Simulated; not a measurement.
Cell and atoms of amorphous Co27Ta5B17:

```yaml
crystal:
  lattice:
    - [7.80731, -0.22514, -0.18230]
    - [-0.22514, 7.39803, 0.18996]
    - [-0.18230, 0.18996, 8.14307]
  atoms:
    - { symbol: Co, position: [0.27491, 0.05060, 0.71094] }
    - { symbol: Co, position: [0.79783, 0.60747, 0.09490] }
    - { symbol: Co, position: [0.60862, 0.45700, 0.67643] }
    - { symbol: Co, position: [0.87624, 0.25933, 0.49884] }
    - { symbol: Co, position: [0.16250, 0.71357, 0.69280] }
    - { symbol: Co, position: [0.93291, 0.93999, 0.99041] }
    - { symbol: Co, position: [0.94384, 0.31374, 0.04947] }
    - { symbol: Co, position: [0.81325, 0.22099, 0.80287] }
    - { symbol: Co, position: [0.97380, 0.99650, 0.67537] }
    - { symbol: Co, position: [0.58323, 0.26562, 0.35727] }
    - { symbol: Co, position: [0.34156, 0.44118, 0.20697] }
    - { symbol: Co, position: [0.24980, 0.92687, 0.09238] }
    - { symbol: Co, position: [0.78644, 0.58441, 0.44455] }
    - { symbol: Co, position: [0.82444, 0.10098, 0.23537] }
    - { symbol: Co, position: [0.53620, 0.98525, 0.21121] }
    - { symbol: Co, position: [0.00491, 0.81528, 0.26872] }
    - { symbol: Co, position: [0.49777, 0.02490, 0.90860] }
    - { symbol: Co, position: [0.11472, 0.35718, 0.71659] }
    - { symbol: Co, position: [0.50220, 0.78001, 0.70579] }
    - { symbol: Co, position: [0.36986, 0.51887, 0.86384] }
    - { symbol: Co, position: [0.46026, 0.64359, 0.41485] }
    - { symbol: Co, position: [0.57266, 0.12273, 0.63452] }
    - { symbol: Co, position: [0.12599, 0.19892, 0.28257] }
    - { symbol: Co, position: [0.34937, 0.31239, 0.51281] }
    - { symbol: Co, position: [0.49736, 0.71031, 0.08200] }
    - { symbol: Co, position: [0.23253, 0.23315, 0.98314] }
    - { symbol: Co, position: [0.84039, 0.71106, 0.74761] }
    - { symbol: Ta, position: [0.10248, 0.51740, 0.41080] }
    - { symbol: Ta, position: [0.58437, 0.32433, 0.03479] }
    - { symbol: Ta, position: [0.10962, 0.60315, 0.00702] }
    - { symbol: Ta, position: [0.29795, 0.93352, 0.43451] }
    - { symbol: Ta, position: [0.70033, 0.90609, 0.47525] }
    - { symbol: B, position: [0.74746, 0.85100, 0.15592] }
    - { symbol: B, position: [0.98665, 0.01907, 0.42531] }
    - { symbol: B, position: [0.12202, 0.18019, 0.53279] }
    - { symbol: B, position: [0.81069, 0.38508, 0.26655] }
    - { symbol: B, position: [0.40726, 0.27001, 0.77993] }
    - { symbol: B, position: [0.33079, 0.80625, 0.88431] }
    - { symbol: B, position: [0.88290, 0.46251, 0.66141] }
    - { symbol: B, position: [0.34058, 0.55189, 0.62013] }
    - { symbol: B, position: [0.62989, 0.61636, 0.88592] }
    - { symbol: B, position: [0.72422, 0.05584, 0.00679] }
    - { symbol: B, position: [0.81688, 0.47761, 0.87662] }
    - { symbol: B, position: [0.60977, 0.52263, 0.25823] }
    - { symbol: B, position: [0.12864, 0.90226, 0.86315] }
    - { symbol: B, position: [0.72207, 0.94955, 0.79333] }
    - { symbol: B, position: [0.35986, 0.16764, 0.21092] }
    - { symbol: B, position: [0.27376, 0.70589, 0.23778] }
    - { symbol: B, position: [0.98378, 0.78157, 0.51799] }
```

Level of theory: PBE, scalar-relativistic without spin-orbit coupling (plane waves to 420 eV, PAW). Neutral PBE cell, run at the relaxed geometry for pressure and energy: sampling: a 2×2×2 Γ-centred mesh; Fermi-Dirac width 0.1 eV; collinear spin, started from moments on atoms; no Hubbard U, moments started parallel, and no other order was tried. In the spin-polarised cell the level spacing at the Fermi energy can part levels of unlike spin.

The cell was made by melting and quenching with the CHGNet potential and then relaxed with DFT. The hot cell started wider than the set density and was brought back towards it in steps. It is the lowest in DFT energy of 3 quenches. It is a model cell: composition and starting density were chosen by hand, and all elements were melted together. No dispersion term was used. Its density started from a set value of 9.07 and ended at 9.48 g/cm³. The simulated quench (nominally 230 K/ps over its main leg) is rapid and tends to freeze in more defects than a deposited or slowly cooled glass has. Values belong to this one cell and scatter from quench to quench. Volume and shape were free in the relaxation.

**Question.** Give the pressure and the spacing of the highest filled and lowest empty levels.

**Answer.** 
```json
{
  "Pressure on a 2×2×2 Γ-centred mesh": "-0.10 GPa",
  "Largest force and stress component on that mesh (the relaxation ran on one k-point at (1/4, 1/4, 1/4))": "0.18 eV/Å and 0.2 GPa",
  "Level spacing at the Fermi energy on a 2×2×2 Γ-centred mesh (PBE)": "within the smearing (under twice its width)",
  "net_moment": "8.66 μB (ferromagnetic: the moments sit mainly on Co and are nearly all parallel, with only small opposite ones)"
}
```

Bonds are counted up to Co-Co 3.12 Å, Co-Ta 3.26 Å, Co-B 2.56 Å, Ta-Ta 3.74 Å, Ta-B 2.79 Å, B-B 2.08 Å.
